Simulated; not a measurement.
BAs: response to strain

Base system: BAs in the zinc blende structure (space group F-43m, No. 216; a = 4.732 Å). Axes: x, y, z lie along the cube axes.

Strains are applied to the cell and any free atomic positions relax; under biaxial strain the out-of-plane vector relaxes too.

Calculations: LDA (PAW, no spin-orbit coupling).

Notes on the quantities. in-plane stress: mean in-plane stress (compression positive).

```tsv
variant	electron mass	in-plane stress	out-of-plane strain
base	1.3 mₑ along k, 0.22 mₑ across (off the special points)	–	–
biaxial strain −3.00 %, plane normal [001], relaxed out of plane	1.1 mₑ along k, 0.21 mₑ across (off the special points)	+10.9 GPa	+1.56 %
biaxial strain −2.50 %, plane normal [001], relaxed out of plane	1.1 mₑ along k, 0.21 mₑ across (off the special points)	+9.0 GPa	+1.30 %
biaxial strain −2.00 %, plane normal [001], relaxed out of plane	1.0 mₑ along k, 0.21 mₑ across (off the special points)	+7.0 GPa	+1.04 %
biaxial strain −1.50 %, plane normal [001], relaxed out of plane	1.1 mₑ along k, 0.21 mₑ across (off the special points)	+5.2 GPa	+0.78 %
biaxial strain −1.00 %, plane normal [001], relaxed out of plane	1.1 mₑ along k, 0.21 mₑ across (off the special points)	(withheld)	(withheld)
biaxial strain +0.50 %, plane normal [001], relaxed out of plane	1.2 mₑ along k, 0.21 mₑ across (off the special points)	-1.6 GPa	-0.26 %
biaxial strain +1.00 %, plane normal [001], relaxed out of plane	1.1 mₑ along k, 0.21 mₑ across (off the special points)	-3.1 GPa	-0.53 %
biaxial strain +2.00 %, plane normal [001], relaxed out of plane	1.1 mₑ along k, 0.21 mₑ across (off the special points)	-6.0 GPa	-1.05 %
biaxial strain +3.00 %, plane normal [001], relaxed out of plane	0.97 mₑ along k, 0.21 mₑ across (off the special points)	-8.7 GPa	-1.59 %
```

**Question.** What belongs in the blanks?

**Answer.** 
- biaxial strain −1.00 %, plane normal [001], relaxed out of plane, in-plane stress: +3.4 GPa
- biaxial strain −1.00 %, plane normal [001], relaxed out of plane, out-of-plane strain: +0.52 %

The levels and masses belong to the bands next to the band gap. Masses are band curvatures over ±0.01 Å⁻¹ around the edge, which is taken at the best sampled k-point and not at the exact band minimum, so the uneven differences in the mass along k may come from the sampling rather than from strain. Along k means along the line from Γ to the band edge. Stability against distortions was not tested. Labels are those of the standard path for the cell's own space group.
